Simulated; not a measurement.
## Sc2B2P (model structure, started from the Ti2InB2 type, P-6m2, No. 187, 5 atoms in the cell): properties by level of theory

| level (code) | equilibrium lattice constant a (Å) | c axis length (Å) | bulk modulus (GPa) | cohesive energy (eV/atom) |
|---|---|---|---|---|
| LDA | 3.159 | 7.164 | 158 | 6.66 |
| PBE | 3.226 | 7.251 | 141 | 5.71 |
| PBEsol | 3.191 | 7.207 | 149 | 6.20 |
| r²SCAN | 3.260 | 7.147 | 141 | 5.70 |

Caveats: the bulk modulus is −V dP/dV from two relaxed cells at ±2 % in volume (LDA, PBE, PBEsol, r²SCAN). The program's density-functional and Hartree–Fock values are scalar-relativistic unless marked +SOC, with PAW data made under PBE.

The crystal itself was run without spin with LDA, PBE, PBEsol, r²SCAN; a magnetic state was not tried in these runs.

Free atoms are spin-polarised, in the lowest state found; at levels without +SOC their spin–orbit coupling is left out.

The computed numbers hold no vibrational or temperature effects.

A model structure was made by putting elements into a prototype or built by hand; it is no filed structure, need not be a known phase, and can be a saddle point held by its symmetry.

The program is a first-principles code.
